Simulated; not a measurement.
Cell and atoms of amorphous In30O45:

```xyz
75
Lattice="10.2096 0.0000 0.0000 0.0000 10.2096 0.0000 0.0000 0.0000 10.2096" Properties=species:S:1:pos:R:3 pbc="T T T"
In     4.3455     0.7032     0.0577
In     1.5943     9.4467     1.0193
In     5.3338     7.7288     4.5700
In     4.5373     0.8049     6.1441
In     9.8629     3.9677     7.7895
In     7.9131     1.9200     5.8910
In     6.6783     9.0477     8.1525
In     5.0054     3.8483     4.7057
In     2.2904     8.9088     4.5795
In     7.2861     5.8836     9.7414
In     4.6072     3.8475     8.1156
In     2.4973     5.8954     2.3632
In     7.6252     5.9208     2.9915
In     5.0272     7.8182     1.0720
In     7.3330     2.5618     9.0464
In     6.1398     0.8541     3.0505
In     1.7695     2.1666     6.1690
In    10.1059     0.6425     3.5237
In     7.4946     5.7488     6.4348
In     0.3366     6.9224     9.4574
In     8.5415     8.4484     4.8951
In     0.0198     4.6363     4.5303
In     2.4775     5.9786     6.2162
In     8.1704     8.7827     1.1592
In     2.8581     8.8486     8.0289
In     9.7102     0.4315     8.6015
In     5.3769     3.7950     1.4341
In     9.6280     3.8625     0.9911
In     2.6304     2.2793     2.8128
In     2.2333     3.3373     9.9543
O      3.4725     2.2533     4.8500
O      6.6518     4.5230     8.1106
O      3.9669     4.5511    10.0961
O      1.5874     6.1382     4.2562
O      7.5101     3.9053     0.4970
O      2.4963     0.0633     6.3480
O      1.9320     6.9687     7.9838
O      6.1855     5.7410     4.6483
O      1.4473     7.2596     1.1065
O      1.4631     3.8602     1.7354
O      6.9655     7.9956     6.2952
O      6.2170     9.7652     1.2487
O      7.3738     8.0641     3.1520
O      2.8425     2.6239     8.0201
O      5.1904     9.8642     4.5038
O      3.5666     7.8132     5.8222
O      4.2409     4.9331     6.3867
O      9.7537    10.0660     1.6185
O      5.8523     2.4530     6.2529
O      2.2739     1.3617     0.5427
O     10.0553     1.7635     6.9697
O      0.2028     9.2485     4.8980
O      8.9056     6.3638     4.8909
O      0.5931     4.6904     9.5427
O      6.4288     2.9811     3.3076
O      9.4107     2.3549     9.5584
O      2.0314     0.0445     3.0038
O      8.8269     6.7674     0.7571
O      8.5869     3.8895     6.0097
O      5.9482     7.4735     9.3703
O      6.0868     5.9366     1.4967
O      0.9929     9.2656     9.1226
O      8.0632     0.5564     4.2928
O      5.3926     2.3231     9.5632
O      3.9300     7.5713     2.8834
O      1.1475     4.3068     6.3379
O      3.5258     8.9830     0.0681
O      8.4607     9.0460     9.2682
O      9.0278     4.4185     2.8670
O      4.5347     1.7293     1.9259
O      7.6208     0.8501     7.7370
O      3.8294     4.3149     2.9176
O      8.9055     5.9848     8.1356
O      0.7589     2.4413     4.1426
O      4.7507     9.9584     8.0139
```

Calculation: PBE, scalar-relativistic without spin-orbit coupling (plane waves to 420 eV, PAW).

The cell was made by melting and quenching with the CHGNet potential and then relaxed with DFT. O atoms were pushed apart under 1.9 Å during the dynamics, to hinder bonds among them. The hot cell started wider than the set density and was brought back towards it in steps. It is the lowest in DFT energy of 4 quenches. It is a model cell: composition and starting density were chosen by hand, and all elements were melted together. No dispersion term was used. A short ab initio anneal came between quench and relaxation. Its density started from a set value of 6.50 and ended at 6.50 g/cm³. The quench (nominally 350 K/ps over its main leg) was far faster than any real one, so the model tends to hold more defects than a real film. Values belong to this one cell and scatter from quench to quench. The volume was held where the preparation left it, at a PBE pressure of 0.8 GPa. Stress components on the final sampling reach 3.3 GPa.

Cut-offs for bonds: In-In 3.12 Å, In-O 2.76 Å, O-O 1.58 Å. Two cations that share two anions don't count as bonded, nor two that share one unless they lie closer than In-In 3.04 Å.

### Question
Give the coordination numbers, mean bond lengths and angles.

### Answer

```yaml
Mean coordination of In by anions: 5.57 (15 with 5, 13 with 6, 2 with 7)
Mean coordination of O: 3.71 (13 with 3, 32 with 4)
Mean In-O bond: 2.214 Å (spread 0.119 Å, 167 counted)
Bond angle at In: mean 104.8°, spread 29.0°
Bond angle at O: mean 109.4°, spread 15.6°
```

### Question
List the pairs of like atoms that count as bonded by the rules above.

### Answer
There are none by these rules.
